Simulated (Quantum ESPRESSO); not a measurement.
# Quick settings and what they miss: PbO (P1, 4 atoms in the cell)

Self-consistent single point.

```
CELL_PARAMETERS angstrom
      3.99951     0.00000     0.00000
      0.00000     3.99951     0.00000
      0.00000     0.00000     5.25982
ATOMIC_POSITIONS crystal
  Pb 0.50881 0.00613 0.22212
  Pb 0.98329 0.49545 0.78321
  O  0.50333 0.49833 0.00275
  O  0.00457 0.00010 0.99191
```

Level of theory: PBEsol, GBRV 1.5 ultrasoft (PBESOL) pseudopotentials (plane waves; Quantum ESPRESSO 7.5).

Base settings: ecutwfc = 40 Ry; ecutrho = 200 Ry; occupations = smearing; smearing = cold; degauss = 0.0147 Ry; potentials = {Pb: pb_pbesol_v1.uspp.F.UPF, O: o_pbesol_v1.2.uspp.F.UPF}; K_POINTS = automatic 6 6 4 1 1 1; conv_thr = 1e-10 Ry; mixing_beta = 0.5.

Tight run (finer mesh or higher cutoff; not a proven limit): ecutwfc: 40 Ry → 56 Ry; ecutrho: 200 Ry → 280 Ry; conv_thr: 1e-10 Ry → 7.3e-11 Ry; K_POINTS: automatic 6 6 4 1 1 1 → automatic 9 9 6 1 1 1. It gave top of the valence band (on the code's own zero) 7.84 eV; gap on the k-point mesh 1.68 eV; pressure 0.86 GPa; largest force (vector length) 0.867 eV/Å.

Quick runs, as changes from the base:
- A: the base itself
- B: ecutwfc: 40 Ry → 24 Ry; ecutrho: 200 Ry → 120 Ry; conv_thr: 1e-10 Ry → 7.3e-05 Ry; K_POINTS: automatic 6 6 4 1 1 1 → automatic 1 1 1 1 1 1
- C: ecutwfc: 40 Ry → 24 Ry; ecutrho: 200 Ry → 120 Ry; smearing: cold → gauss; degauss: 0.0147 Ry → 0.0099958 Ry; K_POINTS: automatic 6 6 4 1 1 1 → automatic 3 3 3 1 1 1
- D: ecutwfc: 40 Ry → 20 Ry; ecutrho: 200 Ry → 100 Ry; smearing: cold → gauss; degauss: 0.0147 Ry → 0.036749 Ry; pseudopotentials: {Pb: pb_pbesol_v1.uspp.F.UPF, O: o_pbesol_v1.2.uspp.F.UPF} → {Pb: pb_lda_v1.uspp.F.UPF, O: o_lda_v1.2.uspp.F.UPF}; K_POINTS: automatic 6 6 4 1 1 1 → automatic 2 2 2 1 1 1 [LDA (PZ)]
- E: smearing: cold → mp; conv_thr: 1e-10 Ry → 7.3e-06 Ry; pseudopotentials: {Pb: pb_pbesol_v1.uspp.F.UPF, O: o_pbesol_v1.2.uspp.F.UPF} → {Pb: pb_lda_v1.uspp.F.UPF, O: o_lda_v1.2.uspp.F.UPF}; K_POINTS: automatic 6 6 4 1 1 1 → automatic 4 4 4 1 1 1 [LDA (PZ)]

Dashes: gap of B, left out as unsure on this mesh or at this smearing; energy of D, E, another energy zero.

Gaps are read on each run's own mesh, which may miss the band edges.

† marks runs with another functional, U, potentials or spin treatment: their distance from the tight run is not a convergence error alone.

The count of work is k-points × plane waves × bands × iterations; it is no time. 

The starting cell comes from a database of computed structures (which also holds hypothetical and non-ambient phases and stackings), without a prior relaxation at this level. Its atoms were displaced at random from the sites of space group no. 129. Spin-orbit coupling is off. The shifted mesh does not hold Γ, so a gap read on it misses any band edge there.

```
run  energy less tight (meV/atom)  pressure less tight (GPa)  largest miss in a force vector (eV/Å)  gap on the mesh less tight (eV)  count of work / tight
---  ----------------------------  -------------------------  -------------------------------------  -------------------------------  ---------------------
A                             6.5                       0.03                                  0.002                            0.373                   0.18
B                           256.8                     -21.31                                  1.211                                –                0.00047
C                           493.3                     -18.96                                  0.047                            0.370                  0.015
D†                              –                     -60.05                                  0.373                            1.736                 0.0033
E†                              –                      -2.49                                  0.293                            0.639                  0.048
```

Among the runs at the tight run's level, the energy misses run from 6.5 to 493.3 meV/atom.

Left out of this page: 1 run of the series outside the window shown, repeating another row's setting, or not comparable.
